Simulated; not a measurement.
**Carrier properties of GaAs under load (space group Imm2)**

Data:

```xyz
2
Lattice="0.0119 2.8442 2.8228 2.8442 0.0119 2.8228 2.8561 2.8561 0.0000" Properties=species:S:1:pos:R:3 pbc="T T T"
Ga     0.0000     0.0000     0.0031
As     1.4281     1.4281     1.4083
```

These are r2SCAN with spin-orbit coupling, rigid bands (plane waves, PAW) values and carry that method's errors. Condition of this run: uniaxial stress along [110] of -1 GPa (compression positive) (the target of the relaxation). How the cell was made: cell and atoms relaxed with r2SCAN, then loaded as said.

```
Item                                                                      Result
--------------------------------------------  ----------------------------------
band gap                                                                 0.80 eV
electron conductivity mass (300 K, dilute)    0.057 (x), 0.057 (y), 0.055 (z) mₑ
hole conductivity mass (300 K, dilute)           0.39 (x), 0.39 (y), 0.37 (z) mₑ
effective density of states N_c (300 K)                              3.1e17 cm⁻³
effective density of states N_v (300 K)                              6.4e18 cm⁻³
density-of-states mass, electrons                                       0.054 mₑ
density-of-states mass, holes                                            0.40 mₑ
Seebeck coefficient, n-type 1e19 cm⁻³, 300 K                            -44 μV/K
Seebeck coefficient, p-type 1e19 cm⁻³, 300 K                            236 μV/K
```

The conductivity masses come from the diagonal of the conductivity tensor along the cubic axes, and x and y are not principal axes under this load. For holes the xy component is large and negative, so they are much heavier along [110] than at right angles to it in the xy plane; electrons stay nearly isotropic.

Rigid bands; masses and Seebeck coefficients take one relaxation time τ for all states and one kind of carrier; polarons and phonon drag are left out.
